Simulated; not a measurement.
Base system: Y3Si5 (space group P-62m, No. 189; a = 6.502 Å, c = 4.151 Å; a hypothetical phase, not in the database extracts checked).

The change: an isotropic linear strain of −2.38 %; the atoms relax in the strained cell.

Levels (PAW): PBEsol (420 eV, no spin-orbit coupling); r2SCAN (500 eV, scalar-relativistic without spin-orbit coupling).

The geometry is relaxed with PBEsol.

```
Item               Value
---------------  -------
PBEsol pressure  7.7 GPa
```

Task: What does r2SCAN give at this geometry for the pressure?

Result: The pressure rises by 3.6 GPa, from 7.7 GPa to 11.3 GPa.

Single points use the geometry relaxed with PBEsol. Their cutoffs differ, which shifts pressures a little. No phonon test of stability was made. All final runs are without spin polarisation. An odd electron count without spin: Y3Si5.
